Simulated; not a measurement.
## A computed series for MgO: alloy series

The parent structure is MgO in the rock salt structure (space group Fm-3m, No. 225; a = 4.2544 Å).

The other end (x = 1) is SrO in the rock salt structure (space group Fm-3m, No. 225): 17.53 Å³/atom, gap 3.33 eV.

Sr replaces a fraction x of Mg; each row is one arrangement (x, atoms in the cell, starting space group or random), fully relaxed.

All numbers come from PBE/PAW, no spin-orbit coupling, earlier PAW set.

Notes on the quantities. deviation of the volume from the linear: Vegard-type) interpolation.

| case | mixing energy | deviation of the volume from the linear | shortest interatomic distance |
|---|---|---|---|
| base | – | – | 2.127 Å |
| x(Sr) = 0.25, 8 atoms, P4/mmm | +0.242 eV/atom | +4.9 % | 2.012 Å |
| x(Sr) = 0.333, 6 atoms, Immm | +0.203 eV/atom | +1.8 % | 2.068 Å |
| x(Sr) = 0.5, 8 atoms, C2/m | +0.217 eV/atom | +1.8 % | 2.156 Å |
| x(Sr) = 0.5, 8 atoms, I4_1/amd | +0.201 eV/atom | +2.4 % | 2.044 Å |
| x(Sr) = 0.75, 8 atoms, P4/mmm | +164 meV/atom | +2.8 % | 2.182 Å |
| x(Sr) = 0.75, 8 atoms, C2/m | +152 meV/atom | +0.3 % | 2.357 Å |
| x(Sr) = 0.75, 8 atoms, I4/mmm | +157 meV/atom | +1.4 % | 2.147 Å |

Each cell is one ordered arrangement of few atoms, which overstates ordering effects compared with a random alloy. Whether these cells are dynamically stable was not tested.
